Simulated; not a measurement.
**Response to strain in BaTiO3**

Consider BaTiO3 in the cubic perovskite structure (space group Pm-3m, No. 221; a = 3.970 Å). Axes: x, y, z lie along the cube axes.

Strains are applied to the cell and any free atomic positions relax; under biaxial strain the out-of-plane vector relaxes too.

Level of theory: PBEsol, no spin-orbit coupling.

Notes on the quantities. energy relative to the base: free energy F.

```json
[
 {"biaxial strain, plane normal [111], relaxed out of plane (%)": "0", "energy relative to the base (meV/atom)": "0.0"},
 {"biaxial strain, plane normal [111], relaxed out of plane (%)": "0.5", "energy relative to the base (meV/atom)": "?"},
 {"biaxial strain, plane normal [111], relaxed out of plane (%)": "1", "energy relative to the base (meV/atom)": "2.9"},
 {"biaxial strain, plane normal [111], relaxed out of plane (%)": "1.5", "energy relative to the base (meV/atom)": "6.6"},
 {"biaxial strain, plane normal [111], relaxed out of plane (%)": "2", "energy relative to the base (meV/atom)": "11.7"},
 {"biaxial strain, plane normal [111], relaxed out of plane (%)": "2.5", "energy relative to the base (meV/atom)": "18.1"}
]
```

Task: Fit ΔE = Aε² + Bε³ (ε in %) to the rows shown and predict the withheld row.

Result: Least squares on the printed values gives A = 2.98 and B = -0.034 meV/atom (largest residual 0.1 meV/atom); this predicts 0.7 meV/atom, and the run gives 0.7 meV/atom, in agreement.

No phonon test of stability was made. All final runs are without spin polarisation. Many cubic perovskites are stable only at high temperature; tilts and polar distortions were not tested. This is not the structure that BaTiO3 has at room temperature and ambient pressure.
